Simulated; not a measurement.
End structure of a constructed model of the (111) surface of fcc Cu, a pseudomorphic layer of Ir in the other hollow (bottom of the slab: a bare face, its two planes held):

```xyz
7
Lattice="2.5668 0.0000 0.0000 -1.2834 2.2229 0.0000 0.0000 0.0000 29.0000" Properties=species:S:1:pos:R:3 pbc="T T T"
Cu     0.0000     1.4819     8.0433
Cu     1.2834     0.7410    10.1391
Cu     0.0000     0.0000    12.2357
Cu     0.0000     1.4819    14.3397
Cu     1.2834     0.7410    16.4442
Cu     0.0000     0.0000    18.5461
Ir     1.2834     0.7410    20.7660
```

Set-up: 7 atoms, 12.9 Å thick at the start with caps and adatoms (thin: gaps and levels are the slab's own); mesh 17x17x1; 0.1 eV smearing; dipole correction on; 2 atoms held, the rest relaxed; symmetry of the start imposed; no spin, no spin-orbit, no U. In PBE it is, or lies within 0.01 eV a 1x1 cell of, the lowest of the 2 structures of its composition computed so far; subsurface sites and larger cells were not tried.

Question: Give the work function of the top face at the level PBE.

Answer: 5.69 eV
